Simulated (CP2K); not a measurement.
**A short convergence ladder for P2Ru (Pnnm, 6 atoms in the cell)**

```xyz
6
Lattice="5.1357 0.0000 0.0000 0.0000 5.9297 0.0000 0.0000 0.0000 2.9120" Properties=species:S:1:pos:R:3 pbc="T T T"
P      1.7342     5.1815     1.4560
P      3.4015     0.7483     1.4560
P      4.3020     3.7131     0.0000
P      0.8336     2.2166     0.0000
Ru     2.5678     2.9649     1.4560
Ru     0.0000     0.0000     0.0000
```

Base method: LDA (Pade form), GPW, DZVP-MOLOPT-SR-GTH basis, GTH-PADE potentials (GTH_POTENTIALS) (CP2K).

Base settings: CUTOFF = 500 Ry; REL_CUTOFF = 40 Ry; SMEAR/METHOD = FERMI_DIRAC; ELECTRONIC_TEMPERATURE = 580.23 K; KPOINTS/SCHEME = MACDONALD 2 2 4 0.25 0.25 0.125; XC_FUNCTIONAL = PADE; P/BASIS_SET = DZVP-MOLOPT-SR-GTH-q5; P/POTENTIAL = GTH-PADE-q5; Ru/BASIS_SET = DZVP-MOLOPT-SR-GTH-q16; Ru/POTENTIAL = GTH-PADE-q16.

Core times come from one kind of shared machine, to one figure; runs under 30 s give none.

**The size of the supercell around a displaced atom**

On P₂Ru (Pnnm, 12 atoms in the cell), and larger cells.

Steps: 2 x 1 x 1 supercell, one P atom moved by 0.02 angstrom along z; 2 x 2 x 1 supercell, one P atom moved by 0.02 angstrom along z; 2 x 2 x 2 supercell, one P atom moved by 0.02 angstrom along z. The mesh is thinned in proportion. Only the last step doubles the cell along z, the direction of the move; in the first two, the atom's periodic images one short cell length away along z move with it.

Only quantities that move along the ladder and can be compared are tabulated.

| atoms | largest change of a force by the displacement (eV/Å) | core time / last (rough) |
|---|---|---|
| 12 | 0.1208 | 0.2 |
| 24 | 0.1218 | 0.5 |
| 48 | 0.1899 | 1 |

Smallest size that holds the largest change of a force by the displacement within 0.005 eV/Å: not settled: the last two steps still differ by 0.068 eV/Å, over half the tolerance, so the ladder does not show it.

On the base run: the starting cell comes from a database of computed structures (which also holds hypothetical and non-ambient phases and stackings), without a prior relaxation at this level. Its lattice was rescaled by up to half a per cent. Values carry the incompleteness of an atom-centred basis. In the base run, with a pressure of about -12 GPa the cell is away from its equilibrium volume at this level.

The geometry printed at the top is the undisplaced 6-atom cell from which the supercells are built.
